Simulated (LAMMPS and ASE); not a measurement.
Interatomic potentials scored against PBE on 5 thermal frames of Ta (bcc), 54 atoms, from DFT MD at 970 K and 0 GPa (started from the crystal; by its diffusion the run was solid).

Reference: DFT, PBE, plane waves, the unnamed code's default PAW set, run with the unnamed code at one k-point, whose own sampling error enters the misses (most for metals); rms force 0.87 eV/Å, static pressure -1.7 GPa, which carries the basis error of a finite cutoff. Potentials ran in LAMMPS and ASE. The MPtrj networks were trained on PBE and PBE+U, and their training set holds relaxations of crystals, many of these compositions among them. Potentials trained on another functional, or fitted to measurement, also carry the gap between that and the reference.

- SNAP Ta06A.snap: classical MD, LAMMPS pair style snap, file Ta06A.snap
- CHGNet 0.3.0: CHGNet 0.3.0, trained on MPtrj (PBE and PBE+U)
- SevenNet-0: SevenNet-0, trained on MPtrj
- EAM-type CuTa.eam.alloy: classical MD, LAMMPS pair style eam/alloy, file CuTa.eam.alloy
- SevenNet-l3i5: SevenNet-l3i5, trained on MPtrj
- MEAM library.meam-Ta: classical MD, LAMMPS pair style meam, file library.meam (library.meam-Ta)
- Ta_param.pod: classical MD, LAMMPS pair style pod, file Ta_param.pod
- fitted Lennard-Jones: Lennard-Jones 12-6 pair potential, with sigma and epsilon fitted to these very forces
- CHGNet r2SCAN: CHGNet transfer-learned on r2SCAN data

### Question
Which of these can stand in for the reference forces here, and which do worse than predicting no force at all?

### Answer
Best of all: SNAP Ta06A.snap, 19 % of the rms force. Best of those that run as cheap classical or fitted potentials: SNAP Ta06A.snap, 19 %. Within 20 %: SNAP Ta06A.snap. Worse than zero force: none. All, as per cent of the rms force: SNAP Ta06A.snap 19, SevenNet-l3i5 24, EAM-type CuTa.eam.alloy 28, Ta_param.pod 30, fitted Lennard-Jones 40, SevenNet-0 44, CHGNet 0.3.0 47, CHGNet r2SCAN 70, MEAM library.meam-Ta 86.

Caution: the potential MEAM library.meam-Ta is a first-neighbour MEAM set with a 4 Å cutoff, used here without a parameter file and away from the static properties it was fitted to.
